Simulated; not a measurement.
Start from EuO in the rock salt structure (space group Fm-3m, No. 225; a = 5.062 Å; ferromagnetic). Axes: x, y, z lie along the cube axes.

(Cell as relaxed with PBE.)

Levels (PAW): PBE (420 eV, no spin-orbit coupling); r2SCAN (500 eV, no spin-orbit coupling).

Each level relaxes its own structure.

```tsv
base	PBE	r2SCAN
volume per atom	16.21 Å³	16.07 Å³
lattice parameter a	5.062 Å	5.047 Å
band gap	zero	zero
largest site moment	6.58 μB	6.65 μB
```

Modification: a free-standing slab of 5 layers (10 atoms, 2 a layer) is cut normal to the z axis, with 15 Å of vacuum and the in-plane cell held at bulk.

| quantity | PBE | r2SCAN |
|---|---|---|
| excess energy per area of both faces (slab less bulk energy over the cell's area: twice a surface energy) (uncertain by up to 0.1 J/m²) | 1.1 J/m² | 1.3 J/m² |
| largest site moment | 6.61 μB | 6.67 μB |
| magnetic state | ferromagnetic | ferromagnetic |
| shortest interatomic distance | 2.428 Å | 2.397 Å |
| band gap | zero | zero |

PBE's excess energy per area of both faces lies 0.2 J/m² below r2SCAN's; PBE's largest site moment lies 0.065 μB below r2SCAN's; PBE's shortest interatomic distance lies 0.031 Å above r2SCAN's (1.3 %); the two agree on the magnetic state and band gap. Neither level is exact; r2SCAN is the comparison here, not a measurement.

The magnetic state is the one reached from the starting moments; the real material's order can differ, and small cells can't hold many antiferromagnetic ones. The state of the 4f shell was not checked for lower solutions. Slab and bulk use different k-meshes, which limits the precision of the excess energy. Whether these cells are dynamically stable was not tested. No Hubbard U is applied, and correlation can decide whether such a compound is a metal.
